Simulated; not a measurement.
A 128-atom cell of B on the N site in BN (P6_3mc), charge +1, off equilibrium (a step of a relaxation). The numbers are results of PBE, PAW (plane waves to 420 eV), not measurements. 2×2×2 Γ-centred k-points, spin-polarised from a moment of 1 μB. The relaxation began from the geometry relaxed at the charge before, with small random moves. Other starts of this defect can end lower.

```
128
Lattice="10.218 0.000 0.000 -5.109 8.849 0.000 0.000 0.000 8.449" Properties=species:S:1:pos:R:3 pbc="T T T"
B      0.044     1.490     2.265
B      1.302     0.726     4.265
B     -0.215     1.364     0.683
N      1.343     0.730     2.693
B     -0.037     1.450     6.321
B      1.506     0.622     8.345
N      0.005     1.473     4.781
N      1.317     0.744     6.861
B     -1.250     3.697     2.169
B      0.004     2.976     4.269
N     -1.245     3.681     0.528
N      0.038     2.957     2.704
B     -1.288     3.685     6.358
B      0.016     3.179     8.394
N     -1.278     3.692     4.762
N      0.001     2.937     6.856
B     -2.553     5.897     2.122
B     -1.273     5.170     4.226
N     -2.560     5.902     0.527
N     -1.277     5.168     2.646
B     -2.559     5.892     6.332
B     -1.275     5.167     8.442
N     -2.551     5.903     4.758
N     -1.283     5.167     6.873
B     -3.822     8.123     2.107
B     -2.548     7.372     4.223
N     -3.838     8.113     0.516
N     -2.557     7.377     2.639
B     -3.821     8.116     6.322
B     -2.553     7.371     8.427
N     -3.831     8.109     4.770
N     -2.554     7.374     6.865
B      2.570     1.446     2.161
B      3.835     0.738     4.228
N      2.558     1.467     0.564
N      3.841     0.738     2.638
B      2.555     1.516     6.344
B      3.867     0.692     8.412
N      2.562     1.484     4.768
N      3.833     0.734     6.864
B      1.278     3.680     2.172
B      2.559     2.951     4.234
N      1.264     3.703     0.531
N      2.543     2.977     2.623
B      1.328     3.709     6.352
B      2.594     2.937     8.438
N      1.283     3.690     4.772
N      2.535     2.963     6.895
B     -0.002     5.898     2.119
B      1.280     5.169     4.223
N     -0.006     5.898     0.525
N      1.278     5.165     2.638
B      0.000     5.898     6.329
B      1.293     5.189     8.465
N     -0.003     5.904     4.756
N      1.275     5.163     6.871
B     -1.273     8.116     2.115
B     -0.003     7.376     4.220
N     -1.277     8.106     0.525
N      0.000     7.372     2.634
B     -1.280     8.110     6.328
B      0.006     7.373     8.441
N     -1.272     8.116     4.753
N     -0.005     7.370     6.860
B      5.107     1.477     2.113
B      6.386     0.732     4.218
N      5.104     1.471     0.527
N      6.383     0.737     2.630
B      5.106     1.477     6.327
B      6.351     0.708     8.458
N      5.107     1.476     4.747
N      6.378     0.731     6.859
B      3.833     3.692     2.108
B      5.115     2.951     4.216
N      3.823     3.687     0.523
N      5.107     2.951     2.638
B      3.837     3.694     6.326
B      5.105     2.956     8.442
N      3.832     3.688     4.747
N      5.111     2.955     6.863
B      2.563     5.898     2.110
B      3.833     5.158     4.218
N      2.559     5.897     0.525
N      3.833     5.168     2.633
B      2.557     5.895     6.322
B      3.831     5.164     8.438
N      2.558     5.906     4.747
N      3.833     5.157     6.859
B      1.272     8.109     2.109
B      2.552     7.375     4.211
N      1.279     8.109     0.521
N      2.551     7.376     2.631
B      1.272     8.111     6.326
B      2.504     7.338     8.433
N      1.281     8.108     4.743
N      2.551     7.368     6.852
B      7.675     1.504     2.134
B      8.942     0.733     4.250
N      7.653     1.506     0.498
N      8.932     0.706     2.676
B      7.678     1.478     6.299
B      8.841     0.673     8.278
N      7.654     1.475     4.740
N      8.879     0.714     6.794
B      6.384     3.693     2.105
B      7.657     2.958     4.221
N      6.385     3.692     0.522
N      7.644     2.971     2.654
B      6.374     3.688     6.327
B      7.626     2.945     8.401
N      6.388     3.687     4.744
N      7.662     2.974     6.885
B      5.114     5.902     2.111
B      6.383     5.158     4.223
N      5.109     5.904     0.527
N      6.383     5.160     2.636
B      5.106     5.888     6.325
B      6.378     5.157     8.442
N      5.105     5.902     4.750
N      6.389     5.158     6.861
B      3.801     8.100     2.135
B      5.114     7.365     4.222
N      3.832     8.121     0.489
N      5.138     7.401     2.627
B      3.836     8.091     6.272
B      5.068     7.374     8.442
N      3.837     8.105     4.744
N      5.073     7.358     6.850
```

Q: Which atoms (counted from 1) feel the largest forces, and how much energy is released by the end of this relaxation?

A: 
```json
[
 {"atom": "B14", "Fx": "0.43", "Fy": "-2.11", "Fz": "-0.93", "size (eV/Å)": "2.34"},
 {"atom": "B3", "Fx": "1.49", "Fy": "1.25", "Fz": "-0.85", "size (eV/Å)": "2.12"},
 {"atom": "N123", "Fx": "-1.32", "Fy": "-1.17", "Fz": "0.77", "size (eV/Å)": "1.93"},
 {"atom": "B102", "Fx": "-0.11", "Fy": "0.16", "Fz": "1.74", "size (eV/Å)": "1.75"},
 {"atom": "N44", "Fx": "0.86", "Fy": "-1.09", "Fz": "1.00", "size (eV/Å)": "1.72"},
 {"atom": "B94", "Fx": "1.40", "Fy": "0.83", "Fz": "-0.29", "size (eV/Å)": "1.66"}
]
```
Relaxation lowers the energy by 1.34 eV.
